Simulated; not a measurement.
**Worked sum: formation energy of TiS3 (P2₁/m) from the elements**

This concerns the formation energy of TiS3 (P2₁/m) from the elements. Reaction: 3 S (Fddd) + Ti (hcp) → TiS3 (P2₁/m). Negative: the products are lower in energy. The value is per atom of the solid.

TiS3 (P2₁/m), 8 atoms in the cell; this is a cell whose start was taken from, or built on, an entry of a structure database, and that this text hasn't matched to a measured one; spin state with PBE: run without spin. Conventional cell: a = 4.9040 Å, b = 3.3724 Å, c = 8.6828 Å, α = γ = 90.00°, β = 97.22°.

Setting: static, neutral cells (PAW) whose structures rest at the PBE+D3(BJ) level. The program runs with its PAW set soft_1. Other levels take these structures. The lattices are those relaxed with PBE+D3(BJ), so at other levels the solids can be strained, which adds to the spread. Larger cells are relaxed from a start prepared with the learned potential CHGNet, on a coarser mesh till forces fall under 0.03 eV/Å, which some starts already meet. A dispersion term (D3(BJ), or D4 for r2SCAN) was computed beside these levels and is taken off wherever the name lacks it. Space groups of crystals are read within 0.01 Å.

Total energies of the cells in eV, at zero smearing width. They compare only within one column; the weights balance every element.

| cell | atoms | weight | PBE | PBEsol |
|---|---|---|---|---|
| TiS3 (P2₁/m) | 8 | +16/3 | -10419.39919 | -10265.68745 |
| S (Fddd) | 32 | −1 | -28864.73749 | -28316.48474 |
| Ti (hcp) | 2 | −16/3 | -4999.30207 | -4947.79651 |

PBE: 16/3 × (-10419.39919) − (-28864.73749) − 16/3 × (-4999.30207) = -42.447 eV; dividing by 42.6667 atoms gives -0.99 eV/atom.

PBEsol: 16/3 × (-10265.68745) − (-28316.48474) − 16/3 × (-4947.79651) = -45.600 eV; dividing by 42.6667 atoms gives -1.07 eV/atom.

What follows from the PBE value: A formula unit of TiS3 has 4 atoms, so it forms with -0.9949 × 4 = -3.980 eV, or -384.0 kJ/mol at 96.485 kJ/mol per eV.
